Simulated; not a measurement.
System: SiO2 (within 0.1 Å of C222₁, No. 20, 12 atoms in the cell; start mp-972808; a measured phase of this formula has another space group). Method: PBE0 (plane waves, PAW).

Run with plane-wave cutoff 460 eV, 6×4×6 k mesh (along the axes of the cell as run), Fermi–Dirac smearing 0.01 eV, scalar-relativistic PAW data made under PBE.

Cell (relaxed with PBEsol):

```cif
data_O8Si4
_chemical_formula_sum 'Si4 O8'
_space_group_name_H-M_alt 'P 1'
_space_group_IT_number 1
_cell_length_a 4.98831
_cell_length_b 8.32061
_cell_length_c 5.07439
_cell_angle_alpha 90.000
_cell_angle_beta 119.437
_cell_angle_gamma 90.000
loop_
_space_group_symop_operation_xyz
  'x, y, z'
loop_
_atom_site_label
_atom_site_type_symbol
_atom_site_fract_x
_atom_site_fract_y
_atom_site_fract_z
_atom_site_occupancy
Si1 Si 0.58526 0.93812 0.32848 1
Si2 Si 0.41474 0.43812 0.67152 1
Si3 Si 0.74312 0.56358 0.32829 1
Si4 Si 0.25688 0.06358 0.67171 1
O1 O 0.46071 0.95732 0.56737 1
O2 O 0.53929 0.45732 0.43263 1
O3 O 0.65525 0.75085 0.31055 1
O4 O 0.34475 0.25085 0.68945 1
O5 O 0.10653 0.54433 0.56712 1
O6 O 0.89347 0.04433 0.43288 1
O7 O 0.67828 0.50090 0.99987 1
O8 O 0.32172 0.00090 0.00013 1
```

Predict the band gap and smallest direct gap on the k points sampled.


band gap: 8.15 eV (on the SCF k mesh) (indirect)
smallest direct gap on the k points sampled: 8.17 eV

Note: cell and atoms aren't relaxed at this level (largest force component 0.22 eV/Å, pressure -2.4 GPa).

Computed values are for the static lattice.

Cost on a shared machine: roughly 21 core-minutes.

A start named mp-… is a Materials Project structure, which need not be a measured phase.
